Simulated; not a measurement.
Take YN in the rock salt structure (space group Fm-3m, No. 225) as the base.

```
CELL_PARAMETERS angstrom
      0.00000     2.45292     2.45292
      2.45292     0.00000     2.45292
      2.45292     2.45292     0.00000
ATOMIC_POSITIONS crystal
  Y  0.00000 0.00000 0.00000
  N  0.50000 0.50000 0.50000
```

Cartesian axes are those of the cell as printed.

Calculations: PBE, PAW, 420 eV (no SOC).

Before the change:

The band gap is 0.21 eV. The valence-band top at Γ is 0.00, 0.00, 0.00 eV.

Perturbation: biaxial strain −0.50 %, plane normal [001], relaxed out of plane (Cartesian); in-plane vectors clamped, the third vector and the atoms free.

Q: Estimate the effect on the band gap.

A: The band gap falls by 0.03 eV (0.21 eV → 0.18 eV).

Q: Estimate the effect on the valence-band top at Γ.

A: The valence-band top at Γ (three highest levels, from the VBM) becomes 0.00, 0.00, -0.03 eV (base: 0.00, 0.00, 0.00 eV).

Q: How does this affect the out-of-plane strain?

A: The out-of-plane strain is +0.26 %.

Q: What does the calculation give for the in-plane stress after the change?

A: The mean in-plane stress (compression positive) is +1.8 GPa.

Stability against distortions was not tested. A zero or small gap of YN can be the functional's error rather than a property of the material.
